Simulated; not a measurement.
# What uniaxial strain ε_zz = −0.50 % does to YN

The parent structure is YN in the rock salt structure (space group Fm-3m, No. 225; a = 4.856 Å). Axes: x, y, z lie along the cube axes.

Modification: the cell is compressed by 0.50 % along z with no lateral relaxation; the atoms relax in the strained cell.

Calculations: PBEsol/PAW, scalar-relativistic without spin-orbit coupling. Settings: 12×12×12 k-points, 0.05 eV Fermi–Dirac smearing.

```csv
quantity,base,changed,shift
volume per atom,14.31 Å³,14.24 Å³,-0.07 Å³
space group,Fm-3m (No. 225),I4/mmm (No. 139),–
shortest interatomic distance,2.428 Å,2.416 Å,-0.012 Å
energy relative to the base (free energy F),0 meV/atom,+0.4 meV/atom,+0.4 meV/atom
"pressure (mean of the normal stresses, compression positive)",0.0 GPa,0.9 GPa,+0.9 GPa
band gap,0.08 eV,zero,–
"valley order (the lowest conduction-band minima on the path, energy above the VBM, named in the base's zone)",X along ⟨100⟩ 0.08 eV,X along [001] 0.04 eV; X along [100] 0.06 eV,–
"stress (xx, yy, zz, yz, xz, xy; compression positive) (rough)",–,"(0.4, 0.4, 1.8, 0.0, 0.0, 0.0) GPa",–
```

Final structure:

```
CELL_PARAMETERS angstrom
      0.00000     2.42808     2.41594
      2.42808     0.00000     2.41594
      2.42808     2.42808     0.00000
ATOMIC_POSITIONS crystal
  Y  0.00000 0.00000 0.00000
  N  0.50000 0.50000 0.50000
```

Without a gap, meshes like the base's 12×12×12 leave anisotropic stresses uncertain by several tenths of a GPa, and small strain energies with them. Whether these cells are dynamically stable was not tested. All final runs are without spin polarisation. Gaps under 0.05 eV, about the width of the smearing, are given as zero. A zero or small gap of YN can be the functional's error rather than a property of the material.
